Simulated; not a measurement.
Base system: BaBiO3 (space group C2/m, No. 12; a = 10.587 Å, b = 6.124 Å, c = 6.184 Å, α = 90.00°, β = 125.29°, γ = 90.00°).

All numbers come from Kohn–Sham DFT with the PBEsol functional, run with PAW and 420 eV plane waves, without spin-orbit coupling.

One change was made to it. Results:

The shortest interatomic distance rises by 0.157 Å to 2.292 Å; the gap character is direct at Γ; the band gap goes from zero to 1.23 eV.

Task: What was done to the base?
(A) Ba → Be
(B) Bi → P
(C) Ba → La

Result: C, Ba → La. For comparison, the gap character in the other runs: Ba → Be gives indirect, k = (0, 0, 1/3) in the run's primitive reciprocal basis → k = (0.429, 0.429, -1/2) in the run's primitive reciprocal basis; Bi → P gives indirect, P → N.

Spin-orbit coupling, missing from the scalar runs, can matter with Bi. Stability against distortions was not tested. As relaxed here, LaBiO3, BeBiO3 and BaPO3 are hypothetical phases, not in the database extracts checked. All final runs are without spin polarisation. LaBiO3 (to Imma), BaPO3 (to I4/mmm) and BeBiO3 (still C2/m, but with a much shorter a axis and Be bonded to only three O) changed shape or symmetry markedly on relaxing and may have left the parent's structure type. Gaps under 0.05 eV, about the width of the smearing, are given as zero. Real BaBiO3 is a semiconductor; its zero gap here is a PBEsol result, and hybrid functionals open a gap. k-point labels follow each cell's own Brillouin zone.
